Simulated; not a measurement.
System: Ti-vacancy pair (Ti on one host Ag site, one Ag site vacant) in fcc Ag (neutral cell). Level of theory: PBE, PAW (plane waves to 420 eV).

Settings: 32 host sites, the relaxed PBE lattice, a 2×2×2 k-point mesh shifted by half a step, smearing 0.10 eV, spin-restricted, no image-charge correction. Energies are static. Forms of the defect that were not tried may lie lower. The start lies 0.087 eV above the lowest site run (PBE).

Barriers: single points on a 4×4×4 k-point mesh shifted by half a step at the bands' geometries (no denser mesh was tried).

The step: one Ag atom jumps into the vacancy from a nearby Ag site (Ti-vacancy distance between ideal sites 2.93 → 4.15 Å); the atom moves 2.85 Å along (0.00, -0.49, 0.48) of the unit cell; the moving atom starts with neighbours 4 Ag at 2.89, 2 Ag at 2.93, 4 Ag at 2.95, Ag at 2.98 Å and ends with 2 Ag at 2.87, 4 Ag at 2.91, 4 Ag at 2.97; Ti at 2.90 Å.

### Question
Give the migration barrier of this step at the level PBE, PAW.

### Answer
0.54 eV forward and 0.62 eV backward. The band's own 2×2×2 mesh gives 0.42 and 0.63 eV, so the forward barrier still depends on the k-point mesh. At the saddle the moving atom has neighbours 2 Ag at 2.69, 2 Ag at 2.72, Ag at 3.09, Ag at 3.21, Ag at 3.27; Ti at 3.22 Å. The saddle point's order was not checked, and it lies on a symmetry element of the cell, where a band can be held.
